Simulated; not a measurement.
A structure of Co-slab on WSe2 (a run towards one local minimum of the spacing) (WSe2 trigonal-prismatic (1H); the planes next to the gap being Se below and Co above; layers strained to one cell; started ferromagnetic) off equilibrium:

```
CELL_PARAMETERS angstrom
      6.57095     0.00000     0.00000
     -3.28548     5.69061     0.00000
      0.00000     0.00000    30.24500
ATOMIC_POSITIONS crystal
  Se 0.33333 0.16667 0.29757
  Se 0.33333 0.66667 0.29757
  Se 0.83333 0.16667 0.29757
  Se 0.83333 0.66667 0.29757
  W  0.16667 0.33333 0.35312
  W  0.16667 0.83333 0.35312
  W  0.66667 0.33333 0.35312
  W  0.66667 0.83333 0.35312
  Se 0.33333 0.16667 0.40866
  Se 0.33333 0.66667 0.40866
  Se 0.83333 0.16667 0.40866
  Se 0.83333 0.66667 0.40866
  Co 0.38095 0.90476 0.50455
  Co 0.23810 0.19048 0.50455
  Co 0.52381 0.61905 0.50455
  Co 0.80952 0.04762 0.50455
  Co 0.66667 0.33333 0.50455
  Co 0.95238 0.76191 0.50455
  Co 0.09524 0.47619 0.50455
  Co 0.33333 0.66667 0.57051
  Co 0.19048 0.95238 0.57051
  Co 0.47619 0.38095 0.57051
  Co 0.76191 0.80952 0.57051
  Co 0.61905 0.09524 0.57051
  Co 0.90476 0.52381 0.57051
  Co 0.04762 0.23810 0.57051
  Co 0.38095 0.90476 0.63647
  Co 0.23810 0.19048 0.63647
  Co 0.52381 0.61905 0.63647
  Co 0.80952 0.04762 0.63647
  Co 0.66667 0.33333 0.63647
  Co 0.95238 0.76191 0.63647
  Co 0.09524 0.47619 0.63647
  Co 0.33333 0.66667 0.70243
  Co 0.19048 0.95238 0.70243
  Co 0.47619 0.38095 0.70243
  Co 0.76191 0.80952 0.70243
  Co 0.61905 0.09524 0.70243
  Co 0.90476 0.52381 0.70243
  Co 0.04762 0.23810 0.70243
```
Starting moments (μB, in the order of the record's atoms Se Se Se Se W W W W Se Se Se Se Co Co Co Co Co Co Co Co Co Co Co Co Co Co Co Co Co Co Co Co Co Co Co Co Co Co Co Co): 0.0 0.0 0.0 0.0 0.0 0.0 0.0 0.0 0.0 0.0 0.0 0.0 1.7 1.7 1.7 1.7 1.7 1.7 1.7 1.7 1.7 1.7 1.7 1.7 1.7 1.7 1.7 1.7 1.7 1.7 1.7 1.7 1.7 1.7 1.7 1.7 1.7 1.7 1.7 1.7.

The numbers are results of PBE+D3(BJ) (plane waves to 420 eV, PAW), not measurements. Scalar-relativistic, without spin–orbit coupling. Its k-point mesh 6×6×1, Fermi–Dirac width 0.05 eV. A dipole correction is on.

What forces act on the atoms (eV/Å, in the order given)?


```csv
atom,Fx,Fy,Fz
Se1,-0.006,0.002,-0.103
Se2,0.000,0.000,-0.111
Se3,0.002,-0.006,-0.103
Se4,0.004,0.004,-0.103
W5,0.002,-0.015,-0.016
W6,-0.014,0.006,-0.016
W7,0.000,0.000,0.097
W8,0.012,0.009,-0.016
Se9,-0.133,-0.013,0.518
Se10,0.000,0.000,0.492
Se11,0.078,-0.109,0.518
Se12,0.055,0.122,0.518
Co13,0.053,-0.072,0.283
Co14,0.173,-0.016,-0.034
Co15,-0.089,-0.010,0.283
Co16,-0.073,0.158,-0.034
Co17,0.000,0.000,0.401
Co18,-0.100,-0.142,-0.034
Co19,0.035,0.082,0.283
Co20,0.000,0.000,-0.655
Co21,-0.014,-0.016,-0.640
Co22,0.001,0.005,-0.635
Co23,-0.007,0.020,-0.640
Co24,-0.005,-0.002,-0.635
Co25,0.004,-0.003,-0.635
Co26,0.021,-0.004,-0.640
Co27,0.002,0.003,0.555
Co28,-0.001,-0.003,0.554
Co29,0.002,-0.003,0.555
Co30,0.003,0.001,0.554
Co31,0.000,0.000,0.540
Co32,-0.002,0.002,0.554
Co33,-0.004,0.000,0.555
Co34,0.000,0.000,-0.314
Co35,0.003,0.000,-0.318
Co36,-0.001,0.000,-0.313
Co37,-0.002,-0.003,-0.318
Co38,0.000,-0.001,-0.313
Co39,0.001,0.001,-0.313
Co40,-0.002,0.003,-0.318
```
